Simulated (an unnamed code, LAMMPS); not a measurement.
# How well does each level of theory give the bulk modulus of CsCl-type CuZn?

Reference value: 116 GPa (measured, temperature not stated, not corrected to a static lattice; as tabulated in Nepal et al. (2020), arXiv:2007.11150).

Question: What do COMB comb3, LDA, PBE, PBE-D3(BJ), r²SCAN+rVV10, r²SCANh, Hartree–Fock give, and how far is each from the reference?

Answer: 
```json
[
 {"level (code)": "COMB comb3 (LAMMPS)", "value (GPa)": "144", "cell (Å³/atom)": "12.42", "difference (%)": "+24"},
 {"level (code)": "LDA (unnamed code)", "value (GPa)": "154", "cell (Å³/atom)": "11.82", "difference (%)": "+33"},
 {"level (code)": "PBE (unnamed code)", "value (GPa)": "115", "cell (Å³/atom)": "13.02", "difference (%)": "-0.9"},
 {"level (code)": "PBE-D3(BJ) (unnamed code)", "value (GPa)": "134", "cell (Å³/atom)": "12.33", "difference (%)": "+15.5"},
 {"level (code)": "r²SCAN+rVV10 (unnamed code)", "value (GPa)": "140", "cell (Å³/atom)": "12.28", "difference (%)": "+21"},
 {"level (code)": "r²SCANh (unnamed code)", "value (GPa)": "130", "cell (Å³/atom)": "12.50", "difference (%)": "+12.1"},
 {"level (code)": "Hartree–Fock (unnamed code)", "value (GPa)": "53.3", "cell (Å³/atom)": "15.86", "difference (%)": "-54"}
]
```

The reference's temperature isn't stated, so close values are not ranked against it. Off by more than 20 %, or 28 % on the side where a correction would as a rule narrow the miss (bounds picked here): Hartree–Fock (-54 %), LDA (+33 %).

The reference isn't brought to a static lattice, while the calculations are for one, so the differences are not the levels' errors alone. A static lattice is as a rule stiffer than a warm one, by over a tenth in soft solids.  r²SCANh, Hartree–Fock: the run has no spin polarisation, so it can have missed a magnetic state. Hartree–Fock: the cell is over a tenth larger than the published one: the level's own overestimate first of all, though another phase or state, or a fault of the published cell, is possible. Each level is taken at its own relaxed cell. Cutoffs and k meshes differ between the levels. The unnamed code's density-functional and Hartree–Fock values are scalar-relativistic unless marked +SOC, with PAW data made under PBE.

Empirical potentials (COMB comb3) are fitted to chosen data: where that held the value shown, agreement is built in, and what lay outside the fit can be far off.

Differences are worked out from the printed values.

The unnamed code is a program for electronic structure.
